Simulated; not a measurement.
Take Mg2Ge in the anti-fluorite structure (space group Fm-3m, No. 225; a = 6.421 Å) as the base. Axes: x, y, z lie along the cube axes.

All numbers come from PBE/PAW, no spin-orbit coupling.

Base values:

```
Item                             Result
-----------------------------  --------
Band gap                        0.17 eV
Shortest interatomic distance  278.0 pm
Pressure                        0.0 GPa
```

It is then changed as follows: tensile biaxial strain of 2.50 % in the plane normal to [001], as in epitaxy on a mismatched substrate; the out-of-plane cell vector and the atoms relax.

What happens to the band gap?

The band gap becomes zero (base: 0.17 eV).

What does the calculation give for the shortest interatomic distance after the change?

The shortest interatomic distance goes up by 3.8 pm (278.0 pm → 281.8 pm).

What happens to the pressure?

The pressure (mean of the normal stresses, compression positive) goes from zero to -1.8 GPa.

Stability against distortions was not tested. The final runs are not spin-polarised. Gaps under 0.05 eV, about the width of the smearing, are given as zero. A zero or small gap of Mg2Ge can be the functional's error rather than a property of the material.
